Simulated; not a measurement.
Phonon-limited resistivity of YAl (Pm-3m) against temperature in μΩ·cm, the program with PBEsol, DFPT electron-phonon coupling, linearised Boltzmann equation, harmonic crystal at a fixed cell.

```
T               ρ
-----  ----------
50 K         1.38
77 K          3.3
100 K  (withheld)
150 K  (withheld)
200 K  (withheld)
250 K        16.9
273 K        18.7
300 K          21
350 K          24
400 K          28
500 K          36
600 K          43
```

Fill in the missing entries.


- 100 K, ρ: 5.1
- 150 K, ρ: 9.2
- 200 K, ρ: 13.1

A metal at this level (no band gap). Only scattering by harmonic phonons is included (no impurities, grain boundaries, electron-electron scattering or thermal expansion). Spin-orbit coupling is left out. The squared frequency of the phonon mode least converged on the k mesh is uncertain by 15 %. The run warned that the eigensolver left some states short of its tolerance. Halving the electron mesh (24x24x24) moves the resistivity by up to 3 %. Smearing 0.20 eV; phonons on a 4x4x4 q mesh, which this run doesn't test and which matters most at low temperature.

Computed structure, not matched to a measured one here, so possibly hypothetical: YAl (Pm-3m).
